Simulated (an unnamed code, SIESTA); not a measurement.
An unnamed-code input for a self-consistent single point of CoSn (P6/mmm, 6 atoms in the cell) (DFT, PBE, plane waves, PAW files):

Unnamed-code input:
```yaml
crystal:
  lattice:
    - [5.142662, 0.000000, 0.000000]
    - [-2.571331, 4.453676, 0.000000]
    - [0.000000, 0.000000, 4.105069]
  atoms:
    - { symbol: Co, position: [0.000000, 0.500000, 0.000000] }
    - { symbol: Co, position: [0.500000, 0.000000, 0.000000] }
    - { symbol: Co, position: [0.500000, 0.500000, 0.000000] }
    - { symbol: Sn, position: [0.666667, 0.333333, 0.500000] }
    - { symbol: Sn, position: [0.333333, 0.666667, 0.500000] }
    - { symbol: Sn, position: [0.000000, 0.000000, 0.000000] }
basis:
  ecutwfc: 420.0
kpoints:
  mp_grid:
    grid: [6, 6, 7]
hamiltonian:
  xc: pbe
  pseudopotentials:
    paw: { folder: ./paw }
    kind: paw
scf:
  occupations:
    method: fermi_dirac
    width: 0.1
output:
  forces: true
  eigenvalues: true
  stress: true
```

Translate this input to SIESTA.

One input that does it (others would too):

```
# files in the folder: Co.psml Sn.psml (PseudoDojo PBE standard)
SystemName  CoSn
SystemLabel siesta

NumberOfAtoms                6
NumberOfSpecies              2
%block ChemicalSpeciesLabel
  1 27 Co
  2 50 Sn
%endblock ChemicalSpeciesLabel
LatticeConstant              1.0 Ang
%block LatticeVectors
     5.142662000    0.000000000    0.000000000
    -2.571331000    4.453676000    0.000000000
     0.000000000    0.000000000    4.105069000
%endblock LatticeVectors
AtomicCoordinatesFormat      Bohr
%block AtomicCoordinatesAndAtomicSpecies
    -2.429555683    4.208113944    0.000000000  1
     4.859111366    0.000000000    0.000000000  1
     2.429555683    4.208113944    0.000000000  1
     4.859116225    2.805406491    3.878728066  2
    -0.000004859    5.610821397    3.878728066  2
     0.000000000    0.000000000    0.000000000  2
%endblock AtomicCoordinatesAndAtomicSpecies

XC.functional                GGA
XC.authors                   PBE
PAO.BasisSize                TZP
PAO.EnergyShift              0.005 Ry
MeshCutoff                   400 Ry
%block kgrid.MonkhorstPack
    6   0   0  0.0
    0   6   0  0.0
    0   0   7  0.0
%endblock kgrid.MonkhorstPack
OccupationFunction           FD
ElectronicTemperature        100.0 meV

MaxSCFIterations             150
SCF.Mixer.Method             Pulay
SCF.Mixer.Weight             0.1
SCF.Mixer.History            6
SCF.DM.Tolerance             1.0E-04
Diag.ParallelOverK           true
WriteForces                  true
Charge.Mulliken              end
```

Basis settings and potentials, where a program has them, do not carry over. This input uses DFT, GGA PBE, numerical atomic orbitals TZP, PseudoDojo PBE standard norm-conserving potentials (rewritten from UPF to PSML). Both were run: pressure 14.10 GPa in the unnamed code and 14.40 in SIESTA. The unnamed code's pressure is the one without its finite-basis correction.

On SIESTA: the starting cell comes from a database of computed structures (which also holds hypothetical and non-ambient phases and stackings), without a prior relaxation at this level. Its lattice was rescaled by a random factor within 2.5 % of one. For this run, on top of that: lattice scaled by 0.98. Spin polarisation is off. Values carry the incompleteness of an atom-centred basis. With a pressure of about 14 GPa the cell is away from its equilibrium volume at this level.

On the unnamed code: the starting cell comes from a database of computed structures (which also holds hypothetical and non-ambient phases and stackings), without a prior relaxation at this level. Its lattice was rescaled by a random factor within 2.5 % of one. For this run, on top of that: lattice scaled by 0.98. Spin polarisation is off. With a pressure of about 14 GPa the cell is away from its equilibrium volume at this level.
